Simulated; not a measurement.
The structure below was relaxed with PBEsol-D3(BJ), spin-orbit coupling left out.

```xyz
8
Lattice="4.3059 0.0000 0.0000 -2.1530 3.7290 0.0000 0.0000 0.0000 14.0317" Properties=species:S:1:pos:R:3 pbc="T T T"
Cd     0.0000     2.4860     8.0318
Cd     2.1530     1.2430     1.0160
Cd     2.1530     1.2430     5.9998
Cd     0.0000     2.4860    13.0157
Se     0.0000     2.4860     1.8120
Se     2.1530     1.2430     8.8278
Se     2.1530     1.2430    12.2197
Se     0.0000     2.4860     5.2038
```

Find the space group and the Wyckoff positions.

Space group P6₃/mmc (No. 194); a = b = 4.306 Å, c = 14.032 Å, α = β = 90.00°, γ = 120.00°

```
atom  site  symmetry       x       y       z
----  ----  --------  ------  ------  ------
Cd      4f       3m.  0.6667  0.3333  0.0724
Se      4f       3m.  0.3333  0.6667  0.1291
```

Describe the coordination.

The crystal has 8 atoms in its conventional cell. Conventional cell: a = b = 4.3059 Å, c = 14.0317 Å, α = β = 90.00°, γ = 120.00°. Cd sees 3 Se at 2.610 Å and 1 Se at 2.828 Å (tetrahedral). Se is surrounded by 3 Cd at 2.610 Å and 1 Cd at 2.828 Å. (Neighbours: up to the widest gap in distance over summed covalent radii, below 1.35, at either atom; cation-cation and far metal-metal contacts left out.)

Swap products start from the parent's structure and symmetry; they can be hypothetical, and stability was not tested. CdSe changed shape or symmetry markedly on relaxing and may have left the parent's structure type.
